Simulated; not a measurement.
Start of a relaxation of bcc Nb (1 1 1) on zinc-blende CdTe (1 1 1) (film strained to the substrate, started from cuts of the bulks and a machine-learned relaxation; slabs Cd4Te4 and Nb10, which can lie off the formulas), prepared with a machine-learned potential:

```
CELL_PARAMETERS angstrom
      4.68105     0.00000     0.03448
     -2.34052     4.05391     0.09533
      0.19133    -0.56630    23.79026
ATOMIC_POSITIONS crystal
  Cd 0.45178 0.78975 0.01052
  Cd 0.83602 0.35878 0.18999
  Cd 0.13726 0.00129 0.34874
  Cd 0.47318 0.80589 0.51063
  Te 0.83148 0.40441 0.06356
  Te 0.16560 0.02436 0.22832
  Te 0.46669 0.66541 0.39040
  Te 0.80197 0.46956 0.56072
  Nb 0.46249 0.80039 0.64422
  Nb 0.13159 0.13492 0.60463
  Nb 0.12604 0.13155 0.72295
  Nb 0.79374 0.46606 0.68351
  Nb 0.79071 0.46424 0.80661
  Nb 0.45902 0.79739 0.76476
  Nb 0.45329 0.79833 0.88641
  Nb 0.12215 0.13126 0.84534
  Nb 0.11292 0.13401 0.95990
  Nb 0.78491 0.46417 0.93066
```

All values below come from PBE (plane waves to 420 eV, PAW). No spin–orbit coupling; the runs are not spin-polarised. Its k-point mesh 8×8×1, Fermi–Dirac width 0.05 eV.

Held fixed: cell quantities a, b, gamma; free forces relaxed under 0.04 eV/Å.

### Question
What does it relax into, and how much energy is released?

### Answer
The energy falls by 0.241 eV, and the end has space group P1.

```
CELL_PARAMETERS angstrom
      4.68088    -0.00041     0.05220
     -2.34010     4.05496     0.04994
      0.28294    -0.77514    23.58763
ATOMIC_POSITIONS crystal
  Cd 0.45147 0.78640 0.01231
  Cd 0.83825 0.39303 0.18797
  Cd 0.15564 0.07754 0.34946
  Cd 0.47673 0.75810 0.51044
  Te 0.80546 0.43192 0.06488
  Te 0.16748 0.06421 0.22805
  Te 0.48591 0.74744 0.39062
  Te 0.80653 0.42940 0.56703
  Nb 0.46593 0.76968 0.64176
  Nb 0.13604 0.09922 0.60551
  Nb 0.12646 0.10980 0.72351
  Nb 0.79580 0.44013 0.68683
  Nb 0.78608 0.45091 0.80637
  Nb 0.45660 0.77998 0.76356
  Nb 0.44661 0.79081 0.88747
  Nb 0.11708 0.12007 0.84432
  Nb 0.10611 0.13197 0.95553
  Nb 0.77667 0.46115 0.92622
```
